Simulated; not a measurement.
# A computed series for GaSb: element substitutions

The parent structure is GaSb in the zinc blende structure (space group F-43m, No. 216).

```xyz
2
Lattice="0.0000 3.1070 3.1070 3.1070 0.0000 3.1070 3.1070 3.1070 0.0000" Properties=species:S:1:pos:R:3 pbc="T T T"
Sb     4.6606     4.6606     4.6606
Ga     0.0000     0.0000     0.0000
```

Each row replaces one element on all its sites; cell and atoms are relaxed.

Calculations: PBE (PAW; 420 eV plane waves; no SOC), earlier PAW set.

| change | band gap | volume per atom |
|---|---|---|
| base | zero | 29.99 Å³ |
| Sb → As | 0.16 eV | 23.71 Å³ |
| Sb → Mo | zero | 23.20 Å³ |
| Ga → Zn | zero | 28.64 Å³ |

With Sb present, leaving out spin-orbit coupling can change the band edges. Stability against distortions was not tested. As relaxed here, GaMo and ZnSb are hypothetical phases, not in the database extracts checked. All final runs are without spin polarisation. An odd electron count without spin: GaMo and ZnSb. GaMo has a high density of states at the Fermi level and may be magnetic at this level. A zero or small gap of GaAs and GaSb can be the functional's error rather than a property of the material.
